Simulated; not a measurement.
## Ca (I4/mmm): resistivity and electron-phonon coupling

Here is the system:

```
Ca
1.0
   -1.92793     1.92793     1.92671
    1.92793    -1.92793     1.92671
    1.92793     1.92793    -1.92671
Ca
1
Direct
  0.50000   0.50000   0.00000
```

Calculation: PBEsol, DFPT electron-phonon coupling, linearised Boltzmann equation (plane waves, PAW, scalar-relativistic). Condition of this run: hydrostatic pressure 10 GPa (the target of the relaxation). Cell: relaxed with this functional, without spin-orbit coupling, then loaded as said.

- resistivity at 300 K = 11.2 μΩ·cm
- resistivity at 77 K = 1.50 μΩ·cm
- electron mean free path at 300 K (weighted by the current that each state carries) = 27 nm
- resistivity times mean free path for one path shared by all states (from the Fermi surface's area) = 17.4 ×10⁻¹⁶ Ω·m²
- electron-phonon coupling λ = 0.182
- transport coupling λ_tr = 0.155
- logarithmic mean phonon energy = 11.8 meV
- density of states at the Fermi level = 0.40 states/(eV·spin·cell)
- Drude plasma energy = 3.5 eV
- Hall coefficient at 300 K = 79 ×10⁻¹¹ m³/C
- Tc for μ* = 0.10 (anisotropic Eliashberg) = below 1 K
- Tc for μ* = 0.13 (anisotropic Eliashberg) = below 1 K

A metal at this level (no band gap). Only scattering by harmonic phonons is included (no impurities, grain boundaries, electron-electron scattering or thermal expansion). Spin-orbit coupling is left out. The run warned that the eigensolver left some states short of its tolerance. Halving the electron mesh (32x32x32) moves the resistivity by up to 3 % at 300 K, the mean free path by up to 5 %, the coupling by up to 4 %. Smearing 0.20 eV; phonons on a 5x5x5 q mesh, which this run doesn't test and which matters most at low temperature. Tc comes from the anisotropic Migdal-Eliashberg equations with μ*, a chosen number, referred to 15.2 meV.

Ca (I4/mmm) is not the form stable at room temperature and pressure; the relaxed cell is body-centred cubic in all but a tiny tetragonal distortion, so these values are in effect those of bcc calcium, the form known at high temperature and, at room temperature, at pressures higher than this run's. At 10 GPa and room temperature calcium is still face-centred cubic.
